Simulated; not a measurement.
Stackings of close-packed InSb layers, whether or not another structure of InSb lies lower:

A. InSb, stacking ACBCBABAC
B. InSb, stacking ACBABCBACABACBC
C. InSb, stacking ACBC

Calculation: PBE (plane waves to 420 eV, PAW). Spin–orbit coupling is left out; with elements this heavy it can move edges by tenths of an eV.

Task: Order them by energy over the cubic form, lowest first.

Result: B (4.4 meV/atom), C (5.5 meV/atom), A (7.2 meV/atom)
